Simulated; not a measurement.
Cell and atoms of amorphous germanium (Ge₄₈):

```xyz
48
Lattice="10.5816 0.0000 0.0000 0.0000 10.5816 0.0000 0.0000 0.0000 10.5816" Properties=species:S:1:pos:R:3 pbc="T T T"
Ge     4.8286     4.0052     4.1784
Ge     2.5833     2.7368     4.1004
Ge     5.6698     9.4125     9.8474
Ge     7.1157     0.8349     2.5994
Ge     7.7220     9.8439     0.6827
Ge     8.7094     5.6817     0.1145
Ge     6.4352     4.5463     0.2174
Ge     1.7636     6.2932     3.1986
Ge     1.5655     8.8644    10.2370
Ge     2.6340     0.4372     3.0619
Ge     2.9645     4.1774    10.2642
Ge     9.7875     5.5852     8.3003
Ge     5.5109     0.6923     6.0308
Ge     3.4833     0.4317     7.4519
Ge     5.5996     3.2676     6.5110
Ge     0.9927     3.7346     8.5740
Ge     4.2865     0.9523     9.7166
Ge     6.2807     7.5231     8.1870
Ge     9.5255     3.5228     1.3034
Ge     0.1957     7.5202     6.9162
Ge     5.0671    10.4209     3.7161
Ge     7.9273     0.2427     6.5475
Ge     8.5098     4.6787     4.1897
Ge     9.7111     9.9395     9.7100
Ge     7.8099     7.5827     1.8218
Ge     2.0878     6.5515     0.6617
Ge     2.1703     0.6157     0.5699
Ge     9.0176     0.7785     4.3232
Ge     6.0373     2.6819     9.1377
Ge     4.0803     6.9740     6.9259
Ge     8.0897     4.2311     6.8408
Ge     8.3721     2.0344     8.2781
Ge    10.4974     1.8565    10.0454
Ge     3.5442     4.5209     7.6798
Ge     5.4380     7.9712     3.0497
Ge    10.0142     2.8822     5.4020
Ge     0.5528     4.0883     3.2388
Ge     0.6711    10.1078     4.4194
Ge     4.7218     6.1752     9.9801
Ge     1.9548     2.3382     6.5792
Ge     8.1688     7.2247     4.3307
Ge     8.6783     8.7425     7.6650
Ge     4.1386     8.2474     0.9330
Ge     0.5555     0.0032     6.9574
Ge     0.0733     7.6913     4.3820
Ge     2.3417     8.6706     7.8462
Ge     7.0241     3.3700     2.4258
Ge     4.0145     6.4099     4.3990
```

All values below come from PBE, scalar-relativistic without spin-orbit coupling (plane waves to 420 eV, PAW).

The cell was made by melting and quenching with the CHGNet potential and then relaxed with DFT. The hot cell started wider than the set density and was brought back towards it in steps. It is the lowest in DFT energy of 4 quenches. It is a model cell: composition and starting density were chosen by hand, and all elements were melted together. No dispersion term was used. A short ab initio anneal came between quench and relaxation. Its density started from a set value of 4.89 and ended at 4.89 g/cm³. The simulated quench (nominally 64 K/ps over its main leg) is rapid and tends to freeze in more defects than a deposited or slowly cooled glass has. Values belong to this one cell and scatter from quench to quench. The volume was held where the preparation left it, at a PBE pressure of -1.3 GPa (tension). Stress components on the final sampling reach 2.0 GPa. On a 2×2×2 Γ-centred mesh force components of up to 0.31 eV/Å stay, since the relaxation ran on one k-point at (1/4, 1/4, 1/4).

Neighbours within Ge-Ge 2.85 Å count as bonded.

Give the coordination numbers, mean bond lengths and angles.


```
Item                                                   Result
-----------------------  ------------------------------------
Mean coordination of Ge  4.08 (3 with 3, 38 with 4, 7 with 5)
Mean Ge-Ge bond          2.603 Å (spread 0.083 Å, 98 counted)
Bond angle at Ge                    mean 106.3°, spread 18.0°
```

Which atoms depart from the most common coordination of their element?

Ge1 has 3 (Ge48 2.55 Å, Ge15 2.57 Å, Ge2 2.58 Å; Ge47 at 2.88 Å just beyond); Ge15 has 5 (Ge1 2.57 Å, Ge13 2.62 Å, Ge34 2.68 Å, Ge31 2.69 Å, Ge29 2.73 Å); Ge16 has 5 (Ge12 2.59 Å, Ge33 2.62 Å, Ge40 2.62 Å, Ge11 2.63 Å, Ge34 2.82 Å); Ge31 has 5 (Ge12 2.62 Å, Ge32 2.64 Å, Ge15 2.69 Å, Ge23 2.72 Å, Ge36 2.76 Å); Ge33 has 5 (Ge16 2.62 Å, Ge24 2.64 Å, Ge19 2.67 Å, Ge32 2.77 Å, Ge27 2.80 Å); Ge36 has 5 (Ge28 2.57 Å, Ge23 2.64 Å, Ge37 2.72 Å, Ge31 2.76 Å, Ge40 2.84 Å); Ge40 has 5 (Ge2 2.59 Å, Ge14 2.59 Å, Ge16 2.62 Å, Ge44 2.75 Å, Ge36 2.84 Å; Ge34 at 2.92 Å just beyond); Ge41 has 3 (Ge45 2.53 Å, Ge25 2.56 Å, Ge23 2.57 Å); Ge44 has 3 (Ge38 2.59 Å, Ge40 2.75 Å, Ge46 2.76 Å); Ge46 has 5 (Ge9 2.52 Å, Ge30 2.60 Å, Ge20 2.61 Å, Ge14 2.64 Å, Ge44 2.76 Å).
